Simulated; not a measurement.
A 95-atom cell of Sn on the Zn site + O vacancy in wurtzite ZnO, charge +2, off equilibrium (a step of a relaxation). Level of theory: PBE, PAW (plane waves to 420 eV). 2×2×2 shifted k-points, no spin polarisation. The relaxation began from the geometry relaxed at the charge before, with small random moves.

```
95
Lattice="9.838 0.000 0.000 0.000 11.360 0.000 0.000 0.000 10.588" Properties=species:S:1:pos:R:3 pbc="T T T"
Sn    -0.001     1.898     5.668
Zn    -0.004     3.771     2.624
Zn     1.623     0.949     2.618
Zn     1.686     4.788     5.237
O     -0.003     1.898     1.975
O     -0.006     3.732     4.661
O      1.587     0.987     4.655
O      1.630     4.731     2.023
Zn    -0.006     1.895    10.566
Zn     0.018     4.112     8.044
Zn     1.896     0.809     8.016
Zn     1.664     4.749    10.617
O     -0.003     3.793     9.943
O      1.635     0.944     9.942
O      1.663     4.753     7.271
Zn    -0.001     7.577     5.281
Zn    -0.005     9.461     2.628
Zn     1.634     6.640     2.618
Zn     1.664    10.337     5.259
O     -0.003     7.580     1.986
O     -0.005     9.470     4.642
O      1.635     6.635     4.633
O      1.637    10.421     2.016
Zn    -0.002     7.562    10.572
Zn    -0.004     9.449     7.950
Zn     1.663     6.664     7.931
Zn     1.636    10.389    10.611
O     -0.005     7.568     7.289
O     -0.005     9.472     9.945
O      1.636     6.621     9.929
O      1.648    10.388     7.277
Zn     3.321     1.883     5.254
Zn     3.292     3.795     2.637
Zn     4.914     0.928     2.620
Zn     4.916     4.744     5.280
O      3.271     1.890     2.024
O      3.282     3.784     4.646
O      4.920     0.935     4.639
O      4.915     4.731     1.990
Zn     3.288     1.906    10.615
Zn     3.290     3.806     7.955
Zn     4.923     0.954     7.937
Zn     4.914     4.747    10.573
O      3.253     1.900     7.262
O      3.273     3.785     9.942
O      4.918     0.958     9.933
O      4.917     4.724     7.284
Zn     3.293     7.570     5.262
Zn     3.288     9.462     2.619
Zn     4.919     6.625     2.614
Zn     4.923    10.401     5.286
O      3.278     7.571     1.986
O      3.284     9.476     4.628
O      4.918     6.623     4.627
O      4.920    10.413     1.982
Zn     3.281     7.575    10.574
Zn     3.300     9.434     7.933
Zn     4.919     6.618     7.925
Zn     4.918    10.412    10.570
O      3.290     7.571     7.265
O      3.269     9.472     9.924
O      4.919     6.628     9.925
O      4.913    10.427     7.290
Zn     6.507     1.923     5.236
Zn     6.552     3.794     2.632
Zn     8.207     0.951     2.620
Zn     8.177     4.785     5.281
O      6.561     1.890     2.022
O      6.559     3.783     4.642
O      8.240     0.987     4.666
O      8.206     4.727     2.017
Zn     6.538     1.910    10.617
Zn     6.547     3.803     7.955
Zn     7.937     0.810     8.045
Zn     8.172     4.752    10.613
O      6.548     1.902     7.284
O      6.563     3.783     9.942
O      8.192     0.948     9.939
O      8.176     4.721     7.264
Zn     6.550     7.574     5.260
Zn     6.549     9.457     2.617
Zn     8.196     6.639     2.626
Zn     8.199    10.356     5.277
O      6.557     7.572     1.986
O      6.553     9.467     4.630
O      8.203     6.631     4.634
O      8.195    10.423     2.017
Zn     6.552     7.574    10.566
Zn     6.534     9.438     7.931
Zn     8.177     6.673     7.932
Zn     8.197    10.384    10.607
O      6.546     7.570     7.262
O      6.563     9.472     9.922
O      8.196     6.617     9.929
O      8.188    10.402     7.286
```

Question: Which atoms (counted from 1) feel the largest forces, and how much energy is released by the end of this relaxation?

Answer: 
```
atom     Fx     Fy     Fz  size (eV/Å)
----  -----  -----  -----  -----------
Zn11  -0.28  -0.28   0.24         0.46
O44    0.33   0.21  -0.03         0.39
O79    0.25   0.12   0.21         0.35
```
Relaxation lowers the energy by 0.054 eV.
